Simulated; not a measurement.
**Ta: response to strain**

Take Ta in the bcc (W type) structure (space group Im-3m, No. 229; a = 3.254 Å; relaxed with 0.1 eV smearing) as the base. Axes: x, y, z lie along the cube axes.

Strains are applied to the cell and any free atomic positions relax.

The values are results of LDA (PAW, spin-orbit coupling left out), not measurements.

Candidates:
(a) tensor shear ε_xy = +0.57 %
(b) tensor shear ε_xy = +2.00 %
(c) tensor shear ε_xy = +0.86 %

Notes on the quantities. energy relative to the base: free energy F.

Q: Order them by energy relative to the base, highest first.

A: (b) tensor shear ε_xy = +2.00 % (+6.0 meV/atom), (c) tensor shear ε_xy = +0.86 % (+1.1 meV/atom), (a) tensor shear ε_xy = +0.57 % (+0.5 meV/atom)

No phonon test of stability was made. The final runs are not spin-polarised.
